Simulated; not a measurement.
diamond-type Sn, (110) cell, strained to Sn -1.0% (held in plane at the lattice of Sn strained by -1 %) (the substrate's cell is 0.1 % off cubic on its mesh, so the two in-plane strains differ): strain -0.95 and -1.09 % in plane, +0.93 % along the normal after relaxing.

```
CELL_PARAMETERS angstrom
      4.66329     0.00000     0.00000
      0.00000     6.58549     0.00000
      0.00000     0.00000     4.75200
ATOMIC_POSITIONS crystal
  Sn 0.00000 0.99806 0.00000
  Sn 0.50000 0.25194 0.00000
  Sn 0.50000 0.49806 0.50000
  Sn 0.00000 0.75194 0.50000
```

Values marked by level come from PBE (plane waves to 420 eV, PAW); r2SCAN (plane waves to 500 eV, PAW); PBE with spin-orbit coupling (plane waves to 420 eV, PAW); HSE06 (plane waves to 420 eV, PAW); HSE06 with spin-orbit coupling (plane waves to 420 eV, PAW). Geometries and values that name no level are of the first. Values not marked SOC have no spin–orbit coupling. Its k-point mesh 7×5×7, Fermi–Dirac width 0.01 eV. HSE06 ran on meshes of its own (4×3×4); its edges and gaps are taken over the mesh and over extra points off it, mostly where PBE has its edges.

All levels ran on one geometry.

```
level       mesh                          gap (eV)  valence edge over the mean potential (eV)  conduction edge (eV)
---------  -----  --------------------------------  -----------------------------------------  --------------------
PBE        7×5×7  closed, bands overlapping by 0.3                                          –                     –
r2SCAN     7×5×7  closed, bands overlapping by 0.2                                          –                     –
HSE06      4×3×4                                 …                                          –                     –
PBE+SOC    7×5×7  closed, bands overlapping by 0.5                                          –                     –
HSE06+SOC  4×3×4                                 …                                          –                     –
```

Task: Fill in the missing entries.

Result: 
- HSE06, gap (eV): under 0.05
- HSE06+SOC, gap (eV): closed, bands overlapping by 0.1
